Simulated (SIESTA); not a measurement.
Band structure of Lu (P-1, 2 atoms in the cell).

```yaml
crystal:
  lattice:
    - [3.51805, 0.00000, 0.00000]
    - [-1.75903, 3.04672, 0.00000]
    - [0.00000, 0.00000, 5.44608]
  atoms:
    - { symbol: Lu, position: [0.33342, 0.66561, 0.25156] }
    - { symbol: Lu, position: [0.66658, 0.33439, 0.74844] }
```

Method of the run: GGA PBE, numerical atomic orbitals DZP, PseudoDojo PBE standard norm-conserving potentials (rewritten from UPF to PSML) in SIESTA.

Settings: XC.functional = GGA; XC.authors = PBE; potentials = PseudoDojo PBE standard; PAO.BasisSize = DZP; PAO.EnergyShift = 0.01 Ry; MeshCutoff = 400 Ry; kgrid.MonkhorstPack = 7 7 4; OccupationFunction = FD; ElectronicTemperature = 0.1 eV; MaxSCFIterations = 150; SCF.Mixer.Method = Pulay; SCF.Mixer.Weight = 0.25; SCF.Mixer.History = 8; SCF.DM.Tolerance = 1.0E-04.

The starting cell comes from a database of computed structures (which also holds hypothetical and non-ambient phases and stackings), without a prior relaxation at this level. Its atoms were displaced at random from the sites of space group no. 194. Spin-orbit coupling is off. Values carry the incompleteness of an atom-centred basis.

Levels in eV from the Fermi level, bands 21 to 26:
| point | 21 | 22 | 23 | 24 | 25 | 26 |
|---|---|---|---|---|---|---|
| Γ | -3.98 | -3.97 | -3.97 | -2.37 | 0.73 | 2.26 |
| M | -3.98 | -3.98 | -2.37 | -1.38 | -0.80 | -0.39 |
| K | -3.97 | -3.97 | -1.02 | -1.02 | -0.65 | -0.63 |
| A | -3.98 | -3.98 | -3.97 | -3.97 | 1.26 | 1.38 |
| L | -3.98 | -3.98 | -2.10 | -2.10 | 0.12 | 0.13 |
| H | -3.98 | -3.98 | -0.57 | -0.57 | -0.47 | -0.44 |

Bands cross the Fermi level along this path, so the cell is metallic at this level.

Higher empty bands are left out: an atom-centred basis made for the valence describes them poorly.
